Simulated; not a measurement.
What uniaxial strain ε_zz = +2.50 % does to Be2C

Start from Be$_{2}$C (space group Fm-3m, No. 225; a = 4.3285 Å). Axes: x, y, z lie along the cube axes.

Modification: the cell is stretched by 2.50 % along z with no lateral relaxation, atoms relaxed at fixed cell.

All numbers come from PBE, PAW, 420 eV (without spin-orbit coupling). Γ-centred 13×13×13 mesh, Fermi–Dirac width 0.05 eV.

| quantity | base | changed | shift |
|---|---|---|---|
| volume per atom | 6.76 Å³ | 6.93 Å³ | +0.17 Å³ |
| space group | Fm-3m (No. 225) | I4/mmm (No. 139) | – |
| energy relative to the base (free energy F) | 0 meV/atom | +7.3 meV/atom | +7.3 meV/atom |
| pressure (mean of the normal stresses, compression positive) | -0.01 GPa | -4.74 GPa | -4.73 GPa |
| band gap | 1.17 eV | 0.98 eV | -0.19 eV |
| gap character | – | indirect, Γ → X | – |
| smallest direct gap | 4.14 eV | 3.90 eV | -0.234 eV |
| electron mass | 0.69 mₑ along k, 0.23 mₑ across (at X) | 0.67 mₑ along k, 0.23 mₑ across (at X) | – |
| valence-band top at Γ (three highest levels, from the VBM) | 0.00, 0.00, 0.00 eV | 0.00, 0.00, -0.21 eV | – |
| valley order (the lowest conduction-band minima on the path, energy above the VBM, named in the base's zone) | X along ⟨100⟩ 1.17 eV | X along [100] 0.98 eV; X along [001] 1.31 eV | – |
| stress (xx, yy, zz, yz, xz, xy; compression positive) | – | (-0.29, -0.29, -13.63, 0.00, 0.00, 0.00) GPa | – |

Final structure:

```xyz
3
Lattice="0.0000 2.1642 2.2184 2.1642 0.0000 2.2184 2.1642 2.1642 0.0000" Properties=species:S:1:pos:R:3 pbc="T T T"
Be     1.0821     1.0821     1.1092
Be     3.2464     3.2464     3.3275
C      0.0000     0.0000     0.0000
```

Masses are band curvatures over ±0.01 Å⁻¹ around the edge. Along k means along the line from Γ to the band edge. Stability against distortions was not tested. k-point labels follow each cell's own Brillouin zone.
